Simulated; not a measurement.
# Stacking variants in WS2

The parent structure is WS$_{2}$ in the 2H-MoS2 type structure (space group P6_3/mmc, No. 194; layered, stacked along the Cartesian z axis).

```
WS2
1.0
    3.16997     0.00000     0.00000
   -1.58498     2.74527     0.00000
    0.00000     0.00000    12.49180
W S
2 4
Cartesian
  0.00000   1.83018   3.12295
  1.58498   0.91509   9.36885
  0.00000   1.83018   7.80611
  1.58498   0.91509   1.56021
  1.58498   0.91509   4.68569
  0.00000   1.83018  10.93158
```

Each stacking is fully relaxed; a/√3 is a third of the long diagonal of a hexagonal layer's cell, and shifts in brackets are in units of the in-plane vectors.

Level of theory: r2SCAN+rVV10 (plane waves to 500 eV, PAW, no spin-orbit coupling).

Notes on the quantities. energy relative to the base: σ→0.

```tsv
change	volume per atom	band gap	energy relative to the base
base	18.12 Å³	1.13 eV	0 meV/atom
two layers a cell, second turned by 180° and shifted by a/√3 one way, start P6_3/mmc	19.72 Å³	1.48 eV	+24 meV/atom
two layers a cell, second turned by 180° and shifted by a/√3 the other way, start P6_3/mmc	18.34 Å³	1.22 eV	+6 meV/atom
one layer a cell, next layer shifted by a/√3 one way, start R3m	18.12 Å³	1.16 eV	+1 meV/atom
two layers a cell, second shifted by a/√3 one way, start P-6m2	18.12 Å³	1.16 eV	+1 meV/atom
one layer a cell, next layer not shifted, start P-6m2	19.80 Å³	1.49 eV	+24 meV/atom
```

Spin-orbit coupling, missing from the scalar runs, can matter with W. Whether these cells are dynamically stable was not tested.

The program is a first-principles code.
